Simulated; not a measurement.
# Effect of biaxial strain +1.02 %, plane normal [001], relaxed out of plane on SnSe2

Take SnSe$_{2}$ in the CdI2 type structure (space group P-3m1, No. 164; a = 3.8258 Å, c = 6.2309 Å; layered, stacked along the Cartesian z axis) as the base. Axes: x lies along a and z along c of the hexagonal cell.

Perturbation: tensile biaxial strain of 1.02 % in the plane normal to [001], as in epitaxy on a mismatched substrate; the out-of-plane cell vector and the atoms relax.

Level of theory: r2SCAN+rVV10, no SOC. Settings: 10×10×6 k-points, 0.05 eV Fermi–Dirac smearing.

The volume per atom rises by 0.287 Å³ to 26.61 Å³ and the space group remains P-3m1 (No. 164). The pressure (mean of the normal stresses, compression positive) goes from zero to -0.85 GPa and the band gap drops by 0.074 eV to 0.86 eV. The gap stays indirect: the valence-band maximum stays on K–Γ (found at 71 % along before and 79 % after, which is one step of the sampled k-path, so a shift is not resolved), and the conduction-band minimum stays on L–M (33 % along). The smallest direct gap falls by 0.244 eV (1.49 eV → 1.24 eV). The width of the top valence band goes up by 0.04 eV, from 1.56 eV to 1.60 eV and the out-of-plane strain is -0.94 %. The ratio −ε⊥/ε∥ is 0.92 and the mean in-plane stress (compression positive) comes out as -1.3 GPa.

Final structure (turned so that z lies along the plane normal):

```
CELL_PARAMETERS angstrom
      3.86486     0.00000     0.00000
      1.93243     3.34707     0.00000
      0.00000     0.00000     6.17220
ATOMIC_POSITIONS crystal
  Sn 0.00000 0.00000 0.00000
  Se 0.33333 0.33333 0.25328
  Se 0.66667 0.66667 0.74672
```

Stability against distortions was not tested.
